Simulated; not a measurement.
## AlAs: response to strain

The parent structure is AlAs in the zinc blende structure (space group F-43m, No. 216; a = 5.7281 Å). Axes: x, y, z lie along the cube axes.

Strains are applied to the cell and any free atomic positions relax; under biaxial strain the out-of-plane vector relaxes too.

Calculations: PBE, no spin-orbit coupling, earlier PAW set.

```tsv
change	gap character	band gap	space group	shortest interatomic distance	smallest direct gap
base	indirect, Γ → X	1.50 eV	F-43m (No. 216)	2.480 Å	1.78 eV
biaxial strain +3.74 %, plane normal [001], relaxed out of plane	indirect, Γ → M	1.15 eV	I-4m2 (No. 119)	2.513 Å	1.25 eV
biaxial strain +3.56 %, plane normal [111], relaxed out of plane	direct at Γ	1.10 eV	R3m (No. 160)	2.484 Å	–
isotropic strain −1.79 %	indirect, Γ → X	(withheld)	F-43m (No. 216)	2.436 Å	(withheld)
tensor shear ε_xy = −1.81 %	indirect, Γ → X	1.28 eV	Imm2 (No. 44)	2.468 Å	1.60 eV
tensor shear ε_yz = −0.72 %	indirect, Γ → X	1.44 eV	Imm2 (No. 44)	2.475 Å	1.72 eV
```

Problem. Complete the table.

Solution. 
- isotropic strain −1.79 %, band gap: 1.41 eV
- isotropic strain −1.79 %, smallest direct gap: 2.21 eV

Whether these cells are dynamically stable was not tested. k-point labels follow each cell's own Brillouin zone.
